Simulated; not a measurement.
Start of a relaxation of (Si,C) alloy cell CSi7 (diamond start), prepared with a machine-learned potential:

```yaml
crystal:
  lattice:
    - [0.00000, 4.93336, 4.93336]
    - [5.30303, -0.13819, 5.07155]
    - [5.30303, 5.07155, -0.13819]
  atoms:
    - { symbol: C, position: [0.37344, 0.37656, 0.37656] }
    - { symbol: Si, position: [0.37507, 0.36464, 0.88521] }
    - { symbol: Si, position: [0.37507, 0.88521, 0.36464] }
    - { symbol: Si, position: [0.36640, 0.88359, 0.88359] }
    - { symbol: C, position: [0.87344, 0.37656, 0.37656] }
    - { symbol: Si, position: [0.87507, 0.36464, 0.88521] }
    - { symbol: Si, position: [0.87507, 0.88521, 0.36464] }
    - { symbol: Si, position: [0.86641, 0.88359, 0.88359] }
    - { symbol: Si, position: [0.22238, 0.27762, 0.27762] }
    - { symbol: Si, position: [0.26626, 0.26642, 0.70106] }
    - { symbol: Si, position: [0.26626, 0.70106, 0.26642] }
    - { symbol: Si, position: [0.25511, 0.74488, 0.74488] }
    - { symbol: Si, position: [0.72237, 0.27762, 0.27762] }
    - { symbol: Si, position: [0.76626, 0.26642, 0.70106] }
    - { symbol: Si, position: [0.76626, 0.70106, 0.26642] }
    - { symbol: Si, position: [0.75512, 0.74488, 0.74488] }
```

Method: r2SCAN (plane waves to 500 eV, PAW). Scalar-relativistic, without spin–orbit coupling. Its k-point mesh 4×4×4, Fermi–Dirac width 0.01 eV.

Held fixed: nothing of the cell; free forces relaxed under 0.03 eV/Å.

**Question.** What does it relax into, and how much energy is released?

**Answer.** The energy falls by 0.532 eV, and the end has space group Amm2, which the start had and the run cannot lower.

```yaml
crystal:
  lattice:
    - [0.00000, 5.16394, 5.16394]
    - [5.20026, -0.01973, 5.18366]
    - [5.20026, 5.18366, -0.01973]
  atoms:
    - { symbol: C, position: [0.37266, 0.37734, 0.37734] }
    - { symbol: Si, position: [0.37592, 0.37429, 0.87388] }
    - { symbol: Si, position: [0.37592, 0.87388, 0.37429] }
    - { symbol: Si, position: [0.37141, 0.87859, 0.87859] }
    - { symbol: C, position: [0.87266, 0.37734, 0.37734] }
    - { symbol: Si, position: [0.87592, 0.37429, 0.87388] }
    - { symbol: Si, position: [0.87592, 0.87388, 0.37429] }
    - { symbol: Si, position: [0.87141, 0.87859, 0.87859] }
    - { symbol: Si, position: [0.22943, 0.27057, 0.27057] }
    - { symbol: Si, position: [0.26235, 0.26565, 0.70965] }
    - { symbol: Si, position: [0.26235, 0.70965, 0.26565] }
    - { symbol: Si, position: [0.24996, 0.75004, 0.75004] }
    - { symbol: Si, position: [0.72943, 0.27057, 0.27057] }
    - { symbol: Si, position: [0.76235, 0.26565, 0.70965] }
    - { symbol: Si, position: [0.76235, 0.70965, 0.26565] }
    - { symbol: Si, position: [0.74996, 0.75004, 0.75004] }
```
